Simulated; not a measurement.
Consider HfO2 in the fluorite structure (space group Fm-3m, No. 225; a = 5.098 Å).

(Cell as relaxed with PBE.)

Levels (PAW, earlier PAW set): PBE (420 eV, without spin-orbit coupling); r2SCAN (500 eV, scalar-relativistic without spin-orbit coupling).

Each level relaxes its own structure.

| base | PBE | r2SCAN |
|---|---|---|
| volume per atom | 11.04 Å³ | 10.79 Å³ |
| lattice parameter a | 5.098 Å | 5.059 Å |
| band gap | 3.75 eV | 4.30 eV |

One thing is altered: Zr replaces 75.0 % of the Hf, ordered in a cell of 12 atoms (symmetry I4/mmm), with cell and atoms relaxed from symmetric positions. The cell kept this symmetry, so the oxygen shifts that turn cubic zirconia tetragonal are left out, and they would change the gap.

```tsv
quantity	PBE	r2SCAN
band gap	3.35 eV	3.91 eV
shift of the gap caused by the change	-0.40 eV	-0.39 eV
shortest interatomic distance	2.208 Å	2.193 Å
gap character (in this cell's own zone, which can be folded)	indirect, M → Γ	indirect, M → Γ
```

PBE's band gap lies 0.56 eV below r2SCAN's; PBE's shortest interatomic distance lies 0.015 Å above r2SCAN's (0.7 %); the two agree on the gap character. Neither level is exact; r2SCAN is the comparison here, not a measurement.

These are small ordered cells, not random alloys; other orderings at the same x differ. With Hf present, leaving out spin-orbit coupling can change the band edges. No phonon test of stability was made. This is not the structure that HfO2 has at room temperature and ambient pressure. This is not the structure that ZrO2 has at room temperature and ambient pressure. Labels are those of the standard path for the cell's own space group.
